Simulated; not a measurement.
```
CELL_PARAMETERS angstrom
      3.39197     0.00000     0.00000
     -1.69598     2.93753     0.00000
      0.00000     0.00000    66.91056
ATOMIC_POSITIONS crystal
  B  0.00000 0.00000 0.00011
  As 0.00000 0.00000 0.03147
  B  0.66667 0.33333 0.04193
  As 0.66667 0.33333 0.07301
  B  0.33333 0.66667 0.08340
  As 0.33333 0.66667 0.11451
  B  0.00000 0.00000 0.12491
  As 0.00000 0.00000 0.15600
  B  0.66667 0.33333 0.16643
  As 0.66667 0.33333 0.19781
  B  0.00000 0.00000 0.20829
  As 0.00000 0.00000 0.23965
  B  0.66667 0.33333 0.25011
  As 0.66667 0.33333 0.28116
  B  0.33333 0.66667 0.29158
  As 0.33333 0.66667 0.32296
  B  0.66667 0.33333 0.33344
  As 0.66667 0.33333 0.36480
  B  0.33333 0.66667 0.37527
  As 0.33333 0.66667 0.40634
  B  0.00000 0.00000 0.41673
  As 0.00000 0.00000 0.44785
  B  0.66667 0.33333 0.45824
  As 0.66667 0.33333 0.48934
  B  0.33333 0.66667 0.49976
  As 0.33333 0.66667 0.53114
  B  0.66667 0.33333 0.54163
  As 0.66667 0.33333 0.57298
  B  0.33333 0.66667 0.58344
  As 0.33333 0.66667 0.61450
  B  0.00000 0.00000 0.62491
  As 0.00000 0.00000 0.65629
  B  0.33333 0.66667 0.66678
  As 0.33333 0.66667 0.69813
  B  0.00000 0.00000 0.70860
  As 0.00000 0.00000 0.73967
  B  0.66667 0.33333 0.75007
  As 0.66667 0.33333 0.78118
  B  0.33333 0.66667 0.79158
  As 0.33333 0.66667 0.82267
  B  0.00000 0.00000 0.83309
  As 0.00000 0.00000 0.86447
  B  0.33333 0.66667 0.87496
  As 0.33333 0.66667 0.90631
  B  0.00000 0.00000 0.91678
  As 0.00000 0.00000 0.94783
  B  0.66667 0.33333 0.95825
  As 0.66667 0.33333 0.98962
```

These are PBE (plane waves to 420 eV, PAW) values and carry that method's errors. Spin–orbit coupling is left out; PBE gaps are too small against experiment. Its k-point mesh 9×9×1, Fermi–Dirac width 0.01 eV.

Problem. Which polytype is this, and how does it compare with the cubic form?

Solution. BAs 24R (hccchhch), stacking ACBACACBCBACBCBABACBABAC, hexagonality 50 %, space group R3m (a stacking that need not occur in nature); +3.4 meV/atom against 3C, layer spacing over a = 0.8219 (ideal 0.8165).
